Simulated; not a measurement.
CO on the 1x1 (110) surface of bcc W, one in a 1x1 cell, energies for each (7.2 Å²). Energies are against CO(g), without zero-point or thermal terms; each row is named by its start.

These are PBE (plane waves to 420 eV, PAW) values and carry that method's errors.

Slab: 4 W atoms, 6.6 Å thick at the start under the adsorbate (thin: gaps and levels are the slab's own); k 12x12x1, smearing 0.1 eV, dipole-corrected; 2 atoms held, the rest relaxed; each run with such symmetry as its start has; no spin, no spin-orbit, no U, no dispersion correction.

A negative adsorption energy means that the adsorbate is more stable on the surface than in its reference. Starts that drift may end in the same place. Heights count from the host atoms within 0.3 Å of the top one.

| starting site | E_ads (eV) | height (Å) | nearest host atom (Å) | bonded to | Δ work function (eV) | lateral drift (Å) |
|---|---|---|---|---|---|---|
| top W | -1.51 | 2.05 | W 2.05 | W | 1.61 | 0.0 |
| hollow W-W-W | -1.58 | 1.87 | W 2.03 | W | 2.08 | 0.9 |
| bridge W-W (span 2.8 Å) | -1.36 | 1.73 | W 2.22 | 2 W | 2.14 | 0.0 |
| bridge W-W (span 3.2 Å) | … | … | W 2.24 | 4 W | … | 0.0 |

Problem. Complete the blanks.

Solution. 
- bridge W-W (span 3.2 Å), E_ads (eV): -1.03
- bridge W-W (span 3.2 Å), height (Å): 1.57
- bridge W-W (span 3.2 Å), Δ work function (eV): 2.56
